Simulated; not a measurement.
# Response to strain and stress in InP

Base system: InP in the zinc blende structure (space group F-43m, No. 216; a = 5.960 Å). Axes: x, y, z lie along the cube axes.

Atoms relax in every strained cell; under biaxial strain the out-of-plane vector relaxes, under stress the whole cell.

Method: PBE, PAW, 420 eV (no SOC).

Notes on the quantities. energy relative to the base: free energy F.

```csv
case,band gap,energy relative to the base,pressure
base,0.44 eV,0 meV/atom,0.00 GPa
"biaxial strain −2.22 %, plane normal [001]",0.48 eV,+7.2 meV/atom,1.34 GPa
"biaxial strain −1.22 %, plane normal [001]",0.46 eV,+2.1 meV/atom,0.71 GPa
"biaxial strain −1.70 %, plane normal [111]",0.50 eV,+6.3 meV/atom,1.54 GPa
isotropic strain −4.11 %,1.13 eV,+87 meV/atom,10.03 GPa
isotropic strain −2.32 %,0.83 eV,+26 meV/atom,4.94 GPa
isotropic strain +0.69 %,0.33 eV,+2.1 meV/atom,-1.17 GPa
uniaxial strain ε_yy = +4.13 %,[?],[?],[?]
tensor shear ε_yz = −0.50 %,0.41 eV,+0.3 meV/atom,0.00 GPa
tensor shear ε_xy = −1.59 %,0.34 eV,+3.5 meV/atom,0.01 GPa
```

Problem. What belongs in the blanks?

Solution. 
- uniaxial strain ε_yy = +4.13 %, band gap: 0.15 eV
- uniaxial strain ε_yy = +4.13 %, energy relative to the base: +12 meV/atom
- uniaxial strain ε_yy = +4.13 %, pressure: -2.21 GPa

Relaxations can't break the symmetry they start with, and stability was not tested. So far from ambient conditions the real material may have changed phase. Whether a small gap is open or closed can change with the level of theory.
